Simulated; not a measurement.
Rutile VO2 (high-temperature phase) was calculated with r²SCAN (PAW).

Settings: plane-wave cutoff 560 eV, 12×12×18 k mesh (along the axes of the cell as run), Fermi–Dirac smearing 0.05 eV, spin-polarised start, scalar-relativistic PAW data made under PBE.

Computed at the level's own relaxed cell.

Q: Give the computed equilibrium lattice constant a, lattice parameter c and bulk modulus B0.

A: 
* **equilibrium lattice constant a**: 4.541 Å
* **lattice parameter c**: 2.832 Å
* **bulk modulus B0**: 244 GPa

Note: the magnetic order was assumed, not searched for or taken from measurement; symmetry holds this phase in the static calculation, where it need not be a minimum; the relaxation could not lower the start's symmetry, so the cell can be a saddle point above a distorted one; the bulk modulus is −V dP/dV from two relaxed cells at ±2 % in volume; functionals without U or exact exchange can leave correlated insulators metallic, so the missing gap need not be real.

Static lattice: no zero-point or thermal effects.

The result took roughly 26 core-minutes.
